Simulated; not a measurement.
Point defects in Ir

Take an 8-atom supercell of Ir in the fcc (Cu type) structure (space group Fm-3m, No. 225) at its relaxed geometry as the base.

```
CELL_PARAMETERS angstrom
      0.00000     3.87055     3.87055
      3.87055     0.00000     3.87055
      3.87055     3.87055     0.00000
ATOMIC_POSITIONS crystal
  Ir 0.00000 0.00000 0.00000
  Ir 0.00000 0.00000 0.50000
  Ir 0.00000 0.50000 0.00000
  Ir 0.00000 0.50000 0.50000
  Ir 0.50000 0.00000 0.00000
  Ir 0.50000 0.00000 0.50000
  Ir 0.50000 0.50000 0.00000
  Ir 0.50000 0.50000 0.50000
```

One neutral defect a cell, atoms relaxed at fixed cell.

Level of theory: PBE (PAW, no SOC), earlier PAW set.

```tsv
change	pressure	largest displacement of a host atom from its site in the perfect cell
perfect supercell	0.2 GPa	–
Ir vacancy, symmetric start	-12.6 GPa	0.00 Å
H interstitial (started 1.64 Å from the nearest host atom), symmetric start	8.3 GPa	0.03 Å
Ir interstitial (started 1.94 Å from the nearest host atom)	(withheld)	(withheld)
Os on a Ir site, symmetric start	-0.7 GPa	0.00 Å
H interstitial (started 1.94 Å from the nearest host atom)	8.3 GPa	0.03 Å
```

### Question
Some entries are withheld; estimate them.

### Answer

- Ir interstitial (started 1.94 Å from the nearest host atom), pressure: 122.4 GPa
- Ir interstitial (started 1.94 Å from the nearest host atom), largest displacement of a host atom from its site in the perfect cell: 0.59 Å

In so small a cell the defect repeats every few ångströms: this is an ordered compound, not a dilute defect. Defects with a symmetric start kept the site's symmetry and may sit on a saddle; the others started slightly shaken. The final runs are not spin-polarised. All the defect cells have an odd electron count, run without spin: Ir7, Ir8H, Ir9 and OsIr7.
